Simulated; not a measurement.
A structure of (Cd,Mg)S alloy cell Cd3MgS4 (wurtzite start) off equilibrium:

```xyz
16
Lattice="8.3342 0.0000 0.0000 0.0000 7.2166 0.0000 0.0000 0.0000 6.7742" Properties=species:S:1:pos:R:3 pbc="T T T"
Mg     0.0000     2.4230     0.0105
Cd     4.1671     2.3878    -0.0115
Cd     2.0465     6.0110     0.0031
Cd     6.2878     6.0110     0.0031
Cd     2.0465     1.2056     3.3903
Cd     6.2878     1.2056     3.3902
Cd     4.1671     4.8288     3.3756
Mg     0.0000     4.7937     3.3976
S      0.0000     2.4791     2.4862
S      4.1671     2.3918     2.5508
S      2.0138     5.9788     2.5730
S      6.3204     5.9788     2.5730
S      2.0138     1.2378     5.9602
S      6.3204     1.2378     5.9601
S      4.1671     4.8249     5.9379
S      0.0000     4.7375     5.8733
```

All values below come from PBE (plane waves to 420 eV, PAW). No spin–orbit coupling. Its k-point mesh 3×4×4, Fermi–Dirac width 0.01 eV.

What forces act on the atoms (eV/Å, in the order given), and what is the pressure?


```csv
atom,Fx,Fy,Fz
Mg1,0.000,0.043,-0.038
Cd2,0.000,0.021,-0.035
Cd3,0.004,-0.001,-0.042
Cd4,-0.004,-0.001,-0.042
Cd5,0.004,0.001,-0.042
Cd6,-0.004,0.001,-0.042
Cd7,0.000,-0.021,-0.035
Mg8,0.000,-0.043,-0.038
S9,0.000,0.040,0.021
S10,0.000,-0.036,0.074
S11,0.009,0.042,0.031
S12,-0.009,0.042,0.031
S13,0.009,-0.042,0.031
S14,-0.009,-0.042,0.031
S15,0.000,0.036,0.074
S16,0.000,-0.040,0.021
```

Pressure: -0.43 GPa.
